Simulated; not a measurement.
Start of a relaxation of (Ru,Rh) alloy cell Rh7Ru (hexagonal close-packed start), prepared with a machine-learned potential:

```xyz
32
Lattice="1.3664 -7.0985 -4.3815 -1.3663 7.0983 -4.3811 6.8316 2.3662 4.3813" Properties=species:S:1:pos:R:3 pbc="T T T"
Rh     1.3838    -0.8038    -3.2947
Rh     0.0146     1.5860    -3.2905
Rh     1.3792    -5.5195    -3.2828
Rh     2.7203     6.3066    -3.2724
Ru     2.7193     1.5975    -3.2879
Rh     2.7254     1.5925     1.0956
Ru     1.3721     3.9414    -3.2481
Ru     2.7378    -3.1411    -3.3281
Rh     0.0106     6.2935    -3.2746
Rh     6.8441    -0.7894     1.1031
Rh     5.4586     1.5764     1.0941
Rh     4.0905     3.9390    -3.2929
Rh     4.0838     3.9472     1.1029
Rh     4.0811    -0.7903    -3.2964
Rh     5.4820     6.3088     1.0882
Rh     5.4505     1.5841    -3.2851
Rh     2.7349    -1.6018    -1.0888
Rh     1.3744     0.7823    -1.1110
Rh     1.3813     0.7755    -5.4636
Rh     4.0906     5.5234    -1.0932
Rh     4.0900     0.7920    -1.1117
Rh     4.0826     0.7893    -5.4629
Rh     2.7313     3.1555    -1.1064
Rh     4.0788    -3.9371    -1.0841
Ru     2.7339    -1.6101    -5.4811
Rh     0.0229     3.1646    -5.4836
Rh     6.8269     0.7945     3.2882
Rh     5.4678     3.1597    -1.0915
Rh     6.8312    -3.9432    -1.1004
Rh     5.4631    -1.5658    -1.0948
Rh     1.3752    -3.9370    -5.4701
Rh     6.8348     0.7868    -1.0961
```

These are PBE (plane waves to 420 eV, PAW) values and carry that method's errors. Scalar-relativistic, without spin–orbit coupling; the runs are not spin-polarised. Its k-point mesh 5×5×5, Fermi–Dirac width 0.05 eV.

Held fixed: nothing of the cell; free forces relaxed under 0.03 eV/Å.

Question: What does it relax into, and how much energy is released?

Answer: The energy falls by 0.054 eV, and the end has space group P1.

```xyz
32
Lattice="1.3592 -7.0786 -4.3702 -1.3604 7.0789 -4.3711 6.8116 2.3618 4.3715" Properties=species:S:1:pos:R:3 pbc="T T T"
Rh     1.3748    -0.7883    -3.2901
Rh     0.0260     1.5952    -3.2795
Rh     1.3725    -5.4847    -3.2773
Rh     2.7164     6.2730    -3.2627
Ru     2.7182     1.5868    -3.2733
Rh     2.7214     1.5893     1.0896
Ru     1.3696     3.9249    -3.2613
Ru     2.7246    -3.1427    -3.2964
Rh     0.0058     6.2900    -3.2665
Rh     6.8186    -0.7835     1.0966
Rh     5.4450     1.5719     1.0929
Rh     4.0766     3.9157    -3.2782
Rh     4.0762     3.9293     1.0938
Rh     4.0648    -0.8002    -3.2912
Rh     5.4570     6.2979     1.0899
Rh     5.4297     1.5733    -3.2766
Rh     2.7226    -1.5908    -1.0882
Rh     1.3626     0.7796    -1.1075
Rh     1.3719     0.7726    -5.4490
Rh     4.0833     5.5103    -1.0921
Rh     4.0768     0.7783    -1.1048
Rh     4.0682     0.7743    -5.4488
Rh     2.7177     3.1579    -1.1058
Rh     4.0826    -3.9327    -1.0769
Ru     2.7204    -1.5844    -5.4668
Rh     0.0100     3.1581    -5.4650
Rh     6.7997     0.7986     3.2800
Rh     5.4588     3.1533    -1.0891
Rh     6.8149    -3.9233    -1.0948
Rh     5.4564    -1.5695    -1.0914
Rh     1.3706    -3.9108    -5.4624
Rh     6.8128     0.7946    -1.0931
```
